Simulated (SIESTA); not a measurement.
**How far to go with shifted k-point meshes: Br (Cm, 4 atoms in the cell)**

```xyz
4
Lattice="2.2333 -3.3250 0.0000 2.2333 3.3250 0.0000 0.0000 0.0000 8.6938" Properties=species:S:1:pos:R:3 pbc="T T T"
Br     3.8457     0.0000     7.7788
Br     2.8541     0.0000     3.3819
Br     1.6124     0.0000     5.3119
Br     0.6209     0.0000     0.9650
```

Method of the run: GGA PBE, numerical atomic orbitals DZP, PseudoDojo PBE standard norm-conserving potentials (rewritten from UPF to PSML) in SIESTA 5.4.2.

Base settings: XC.functional = GGA; XC.authors = PBE; potentials = PseudoDojo PBE standard; PAO.BasisSize = DZP; PAO.EnergyShift = 0.005 Ry; MeshCutoff = 400 Ry; kgrid.MonkhorstPack = 6 6 2; OccupationFunction = FD; ElectronicTemperature = 0.02 eV; MaxSCFIterations = 150.

Only quantities that move along the ladder and can be compared are tabulated.

Core times come from one kind of shared machine, to one figure; runs under 30 s give none.

The starting cell has typed, rounded lattice constants, without a prior relaxation at this level. Its lattice was rescaled by up to half a per cent. One atom was moved a little off its site on purpose. Values carry the incompleteness of an atom-centred basis. In the base run, forces exceed 1 eV/Å.

Steps (kgrid.MonkhorstPack): 2 2 1 shifted by 0.5 0.5 0.5; 3 3 1 shifted by 0.5 0.5 0.5; 3 3 2 shifted by 0.5 0.5 0.5; 4 4 2 shifted by 0.5 0.5 0.5; 5 5 2 shifted by 0.5 0.5 0.5; 5 5 3 shifted by 0.5 0.5 0.5; 6 6 3 shifted by 0.5 0.5 0.5; 7 7 3 shifted by 0.5 0.5 0.5; 8 8 4 shifted by 0.5 0.5 0.5; 9 9 4 shifted by 0.5 0.5 0.5; 10 10 5 shifted by 0.5 0.5 0.5; 12 12 5 shifted by 0.5 0.5 0.5; 13 13 6 shifted by 0.5 0.5 0.5; 14 14 6 shifted by 0.5 0.5 0.5; 16 16 7 shifted by 0.5 0.5 0.5; 17 17 8 shifted by 0.5 0.5 0.5; 19 19 8 shifted by 0.5 0.5 0.5.

Q: What is the coarsest kgrid.MonkhorstPack that holds the free energy within 5 meV/atom of the last step, with all finer ones?

A: 3 3 2 shifted by 0.5 0.5 0.5; the step before is off by 30 meV/atom.

Q: What is the coarsest kgrid.MonkhorstPack that holds the pressure within 0.05 GPa of the last step, with all finer ones?

A: 3 3 2 shifted by 0.5 0.5 0.5; the step before is off by 0.27 GPa.

Q: What is the coarsest kgrid.MonkhorstPack that holds the forces within 0.005 eV/Å of the last step, with all finer ones?

A: 5 5 3 shifted by 0.5 0.5 0.5; the step before is off by 0.006 eV/Å.

```tsv
kgrid.MonkhorstPack	free energy less the last step's (meV/atom)	pressure (GPa)	largest difference of a force vector from the last step's (eV/Å)	core time / last (rough)
2 2 1 shifted by 0.5 0.5 0.5	9.54	2.23	0.301	–
3 3 1 shifted by 0.5 0.5 0.5	29.72	2.69	0.150	–
3 3 2 shifted by 0.5 0.5 0.5	-0.47	2.39	0.016	–
4 4 2 shifted by 0.5 0.5 0.5	-0.63	2.40	0.009	–
5 5 2 shifted by 0.5 0.5 0.5	-0.43	2.41	0.006	–
5 5 3 shifted by 0.5 0.5 0.5	0.00	2.42	0.001	–
6 6 3 shifted by 0.5 0.5 0.5	0.02	2.42	0.000	–
7 7 3 shifted by 0.5 0.5 0.5	0.01	2.42	0.000	–
8 8 4 shifted by 0.5 0.5 0.5	0.00	2.42	0.000	–
9 9 4 shifted by 0.5 0.5 0.5	0.00	2.42	0.000	–
10 10 5 shifted by 0.5 0.5 0.5	0.00	2.42	0.000	–
12 12 5 shifted by 0.5 0.5 0.5	0.00	2.42	0.000	–
13 13 6 shifted by 0.5 0.5 0.5	0.00	2.42	0.000	–
14 14 6 shifted by 0.5 0.5 0.5	0.00	2.42	0.000	0.7
16 16 7 shifted by 0.5 0.5 0.5	0.00	2.42	0.000	0.6
17 17 8 shifted by 0.5 0.5 0.5	0.00	2.42	0.000	0.9
19 19 8 shifted by 0.5 0.5 0.5	0.00	2.42	0.000	1
```
